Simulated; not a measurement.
Base system: HfN in the rock salt structure (space group Fm-3m, No. 225; relaxed with 0.1 eV smearing).

```yaml
crystal:
  lattice:
    - [0.00000, 2.27408, 2.27408]
    - [2.27408, 0.00000, 2.27408]
    - [2.27408, 2.27408, 0.00000]
  atoms:
    - { symbol: Hf, position: [0.00000, 0.00000, 0.00000] }
    - { symbol: N, position: [0.50000, 0.50000, 0.50000] }
```

Cartesian axes are those of the cell as printed.

Method: PBE (plane waves to 420 eV, PAW, no spin-orbit coupling).

For the base:

```
Quantity    Value
--------  -------
Pressure  0.0 GPa
```

Modification: uniaxial strain ε_zz = −2.00 %, all other strain components held at zero; the atoms relax in the strained cell.

Question: Predict the new energy relative to the base and pressure.

Answer: The energy goes up by 9.1 meV/atom; the pressure (mean of the normal stresses, compression positive) goes from zero to 5.8 GPa.

Whether these cells are dynamically stable was not tested. The final runs are not spin-polarised. An odd electron count without spin: HfN.

The program is a first-principles code.
